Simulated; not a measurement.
ZrB2, response to strain

The reference is ZrB2 (space group P6/mmm, No. 191; a = 3.1714 Å, c = 3.5418 Å; relaxed with 0.1 eV smearing). Axes: x lies along a and z along c of the hexagonal cell.

Strains are applied to the cell and any free atomic positions relax.

The values are results of PBE (plane waves to 420 eV, PAW, no spin-orbit coupling), not measurements.

Notes on the quantities. energy relative to the base: free energy F; pressure: mean of the normal stresses, compression positive.

```
case                         energy relative to the base  pressure
---------------------------  ---------------------------  --------
base                                          0 meV/atom   0.0 GPa
tensor shear ε_xz = +2.00 %                 +13 meV/atom   0.5 GPa
tensor shear ε_xz = +1.14 %                +4.2 meV/atom   0.2 GPa
tensor shear ε_xz = +1.71 %                +9.4 meV/atom   0.4 GPa
tensor shear ε_xz = +0.86 %                +2.4 meV/atom   0.1 GPa
tensor shear ε_xz = +1.43 %                +6.6 meV/atom   0.2 GPa
tensor shear ε_xz = +0.57 %                +1.0 meV/atom   0.0 GPa
tensor shear ε_xz = +0.29 %                +0.3 meV/atom   0.0 GPa
```

Whether these cells are dynamically stable was not tested. The final runs are not spin-polarised.

The program is a first-principles code.
